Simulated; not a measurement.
The reference is Cu in the fcc (Cu type) structure (space group Fm-3m, No. 225; a = 3.577 Å).

The other end (x = 1) is Au in the fcc (Cu type) structure (space group Fm-3m, No. 225): 17.54 Å³/atom, gap zero.

All numbers come from r2SCAN/PAW, no spin-orbit coupling.

For the base:

The shortest interatomic distance is 252.9 pm.

The change: a fraction x = 0.5 of the Cu sites is given to Au, ordered in a cell of 2 atoms (starting symmetry R-3m) and fully relaxed. This is the CuPt-type order, with alternating close-packed layers of Cu and Au. It is hypothetical for CuAu, whose real ordered phase is tetragonal.

Tabulated Pauling electronegativity and covalent radius: Cu 1.90, 1.32 Å; Au 2.54, 1.36 Å.

Starting cell:

```xyz
2
Lattice="-1.9349 1.9349 0.0000 -1.9349 0.0000 -1.9349 -3.8698 -1.9349 1.9349" Properties=species:S:1:pos:R:3 pbc="T T T"
Au     0.0000     0.0000     0.0000
Cu    -3.8698     0.0000     0.0000
```

What happens to the deviation of the volume from the linear, shortest interatomic distance and mixing energy?

The deviation of the volume from the linear (Vegard-type) interpolation is +2.5 %; the shortest interatomic distance goes up by 14.1 pm (252.9 pm → 267.0 pm); the mixing energy is +0.03 eV/atom (to 0.01 eV only: unlike meshes or grids).

Each cell is one ordered arrangement of few atoms, which overstates ordering effects compared with a random alloy. The positive mixing energy belongs to this hypothetical order only and doesn't mean that Cu and Au avoid mixing: they are known to form ordered compounds. Stability against distortions was not tested. The final runs are not spin-polarised.
